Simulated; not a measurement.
Data:

```
CELL_PARAMETERS angstrom
      4.19633     0.00000     0.00000
      2.09817     3.63413     0.00000
      2.09817    -1.21138     1.74986
ATOMIC_POSITIONS crystal
  Al 0.00000 0.50000 0.50000
  Ru 0.00000 0.00000 0.00000
```

No spin polarisation.

Calculations: Kohn–Sham DFT with the PBE functional, run with PAW and 420 eV plane waves, no SOC. Γ-centred 19×19×19 mesh, Fermi–Dirac width 0.1 eV.

Problem. What is the computed pressure (mean of the normal stresses, compression positive)?

Solution. 3.6 GPa.

Problem. Estimate the space group.

Solution. R-3m (No. 166).

Problem. Predict the band gap.

Solution. Zero.

The cells carry an imposed strain or load. No phonon test of stability was made. All final runs are without spin polarisation. The cell was made from AlRu in the CsCl type structure (space group Pm-3m, No. 221) by this change: biaxial strain −1.25 %, plane normal [111], relaxed out of plane.
